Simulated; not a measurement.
Structures of equal composition on the (110) surface of bcc Ta: a layer of Mn in place of the second plane; a layer of Mn in place of the third plane. The slabs share one bottom face, and each structure is named by its start. These are constructed structures in small cells; real faces may alloy, dewet or reconstruct in larger ones, and not all known structures of the face are among them. Slabs of about 11 Å with all that they carry, Fermi-Dirac smearing of 0.1 eV. Bottom of the slabs: a bare face, its two planes held. Relaxed from the named starts with such symmetry as they have, on meshes of like density; energies extrapolated to zero smearing; no spin-orbit coupling, no U. Spin-polarised runs, if any, are marked in brackets, and their order is one that fits the cell; the others ran without spin.

All values below come from PBE (plane waves to 420 eV, PAW).

Task: Put the candidates in order of energy per 1x1 cell, lowest first, for PBE.

Result: a layer of Mn in place of the third plane (0.000 eV [spin, 0.3 μB a cell]), a layer of Mn in place of the second plane (0.083 eV [spin, 0.3 μB a cell])
